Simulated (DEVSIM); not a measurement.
System: TiN/Al2O3/p-Si capacitor, at 300 K.

```tsv
layer (left to right)	material	thickness (nm)	Na (cm⁻³)
1	Al2O3	6.40	-
2	Si	6500	7.7e15
```

Metal gate on the left, work function 4.7 eV. Fixed charge at the semiconductor interface 0 cm⁻² (in units of +e); no interface traps.

Constants are typed, rounded textbook-type inputs, not results; the design itself was drawn at random and stands for no fabricated device. Values at 300 K.

| parameter | Al2O3 | Si |
|---|---|---|
| gap (eV) | 6.8 | 1.124 |
| affinity (eV) | 1.35 | 4.05 |
| permittivity | 9 | 11.7 |
| Nc (cm⁻³) | - | 2.86e19 |
| Nv (cm⁻³) | - | 3.1e19 |

Simulated with DEVSIM: 1D Poisson equation in equilibrium, Boltzmann statistics, complete ionisation; no quantum confinement or tunnelling. Metal contacts follow the ideal Schottky-Mott rule: no Fermi-level pinning, no interface dipoles.

Problem. Tabulate band edges, carrier densities and field at 0.2 V on the gate.

Solution. Energies count from the Fermi level of the right contact; mesh points crowd at the junctions.

```csv
x (μm),Ec (eV),Ev (eV),n (cm⁻³),p (cm⁻³),field (V/cm)
0.000,3.150,-3.650,< 1e2,< 1e2,41000
0.001307,3.155,-3.645,< 1e2,< 1e2,41000
0.003411,3.164,-3.636,< 1e2,< 1e2,41000
0.005413,3.172,-3.628,< 1e2,< 1e2,41000
0.006982,0.478,-0.646,2.7e11,4.3e8,31000
0.009306,0.485,-0.639,2.0e11,5.7e8,31000
0.01441,0.500,-0.624,1.1e11,1.0e9,30000
0.03330,0.555,-0.569,1.3e10,8.7e9,28000
0.07071,0.652,-0.472,3.2e8,3.6e11,24000
0.1529,0.805,-0.319,870000,1.3e14,14000
0.3498,0.907,-0.217,17000,6.9e15,620
1.024,0.909,-0.215,15000,7.7e15,≈ 0
2.383,0.909,-0.215,15000,7.7e15,≈ 0
4.485,0.909,-0.215,15000,7.7e15,≈ 0
5.846,0.909,-0.215,15000,7.7e15,≈ 0
6.224,0.909,-0.215,15000,7.7e15,≈ 0
6.382,0.909,-0.215,15000,7.7e15,≈ 0
6.454,0.909,-0.215,15000,7.7e15,≈ 0
6.489,0.909,-0.215,15000,7.7e15,≈ 0
6.500,0.909,-0.215,15000,7.7e15,≈ 0
6.504,0.909,-0.215,15000,7.7e15,≈ 0
6.506,0.909,-0.215,15000,7.7e15,≈ 0
```
